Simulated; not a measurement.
A periodic model of liquid or glassy (it is in mid-quench) Hf$_{18}$O$_{35}$: The frame is taken from the quench, at a set temperature of 2392 K (mean kinetic temperature of the ramp that ends there 2532 K), run with the CHGNet potential and a short-range wall. O atoms were pushed apart under 1.9 Å during the dynamics, to hinder bonds among them. The volume is set by the preparation, not predicted. It is a model cell: composition and starting density were chosen by hand, and all elements were melted together. Formal charges leave 2 electrons over. Levels lie close to the Fermi energy in this frame, and no moments were tried. The stretch lasted under a few ps.

```
Hf18O35
1.0
    8.75832     0.00000     0.00000
    0.00000     8.75832     0.00000
    0.00000     0.00000     8.75832
Hf O
18 35
Cartesian
  6.04649   5.10842   2.85995
  1.07299   8.35518   2.91066
  5.20241   7.09047   0.68648
  7.27554   0.19205   7.94646
  5.30422   6.11942   6.09033
  2.16099   8.28942   7.94156
  2.97321   6.05969   3.55931
  0.56895   2.79592   1.72008
  4.02923   0.57720   4.83532
  7.34330   2.52897   4.95503
  4.27436   2.72256   7.45596
  7.05836   3.69674   8.49481
  0.15145   6.19236   6.15252
  3.53915   1.58371   1.71730
  0.81832   2.27153   7.40056
  6.86996   0.17499   3.27213
  8.71388   6.06840   1.09642
  2.37816   3.25331   4.84120
  6.55502   0.79473   5.08562
  0.67528   6.34274   8.17380
  7.04548   6.87504   2.62299
  6.18698   1.84793   7.28929
  4.75686   2.86856   0.55137
  5.14478   4.56484   7.23449
  0.23854   4.26601   0.53773
  5.26617   7.48770   4.40999
  7.10343   3.52862   2.73404
  2.83072   7.99416   3.79249
  5.27015   1.29991   2.94462
  8.63152   8.00746   4.33332
  0.71978   8.12970   0.80134
  2.63910   1.25886   3.48525
  0.59892   2.36514   5.33716
  2.50999   3.22549   7.06286
  3.50615   5.38880   5.30210
  3.14708   1.06508   6.69174
  8.26934   2.00151   0.31406
  7.19207   7.07996   6.74031
  7.97079   3.45926   6.86559
  6.74503   5.34904   0.81437
  0.75373   4.81136   4.71564
  6.55236   4.96175   4.76664
  2.02159   7.54733   6.27839
  4.62346   7.37375   7.44398
  8.62345   1.22256   2.49093
  3.54320   8.57417   0.87174
  6.76204   8.48909   1.16384
  1.95715   1.73362   0.55063
  1.30961   6.13734   2.60527
  4.37328   5.53691   1.79652
  2.20396   3.44529   2.44690
  4.18917   2.75383   5.20484
  0.21028   0.40292   7.20623
```

Level of theory: PBE, scalar-relativistic without spin-orbit coupling (plane waves to 420 eV, PAW). Sampling: one k-point at (1/4, 1/4, 1/4); Fermi-Dirac width 0.1 eV; no spin polarisation. One k-point is coarse where levels lie close to the Fermi energy, as here: forces can move by some tenths of an eV/Å on a denser mesh.

Question: What static pressure (without the ions' kinetic part) does the frame have on this sampling and cutoff?

Answer: 10.04 GPa

Question: Which atoms bear the largest forces, and how large is the r.m.s. force component?

Answer: O20 (5.71 eV/Å along [0.25, -0.09, -0.96]), O37 (5.66 eV/Å along [-0.65, -0.14, -0.75]), Hf17 (5.34 eV/Å along [-0.30, 0.73, 0.62]), O34 (5.28 eV/Å along [-0.70, 0.70, -0.17]), Hf16 (5.01 eV/Å along [0.10, -0.89, -0.44]), Hf10 (4.83 eV/Å along [0.07, 0.99, 0.09]), O45 (4.72 eV/Å along [-0.34, -0.55, 0.76]), O47 (4.55 eV/Å along [-0.51, 0.20, -0.84]). The r.m.s. component is 1.82 eV/Å.
